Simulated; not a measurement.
NaMgF$_{3}$ in the cubic perovskite structure (space group Pm-3m, No. 221; a cell from a computed database, its experimental status unchecked)

```cif
data_F3MgNa
_chemical_formula_sum 'Na1 Mg1 F3'
_space_group_name_H-M_alt 'P 1'
_space_group_IT_number 1
_cell_length_a 3.95505
_cell_length_b 3.95505
_cell_length_c 3.95505
_cell_angle_alpha 90.000
_cell_angle_beta 90.000
_cell_angle_gamma 90.000
loop_
_space_group_symop_operation_xyz
  'x, y, z'
loop_
_atom_site_label
_atom_site_type_symbol
_atom_site_fract_x
_atom_site_fract_y
_atom_site_fract_z
_atom_site_occupancy
Na1 Na 0.00000 0.00000 0.00000 1
Mg1 Mg 0.50000 0.50000 0.50000 1
F1 F 0.50000 0.50000 0.00000 1
F2 F 0.00000 0.50000 0.50000 1
F3 F 0.50000 0.00000 0.50000 1
```

The values are results of PBE (PAW, no SOC), not measurements. k-mesh 8×8×8 (Γ-centred); smearing 0.05 eV (Fermi–Dirac).

The volume per atom is 12.37 Å³. The density comes out as 2.80 g/cm³ and the band gap comes out as 5.92 eV, indirect, R → Γ. The electron mass is 0.55 mₑ and the lowest conduction-band minima above the VBM is Γ 5.92 eV. The total energy is -1168.582 eV/atom (σ→0; compares only within this code and set-up).

Effective masses come from finite differences of ±0.01 Å⁻¹. Whether these cells are dynamically stable was not tested. Many cubic perovskites are stable only at high temperature; tilts and polar distortions were not tested.
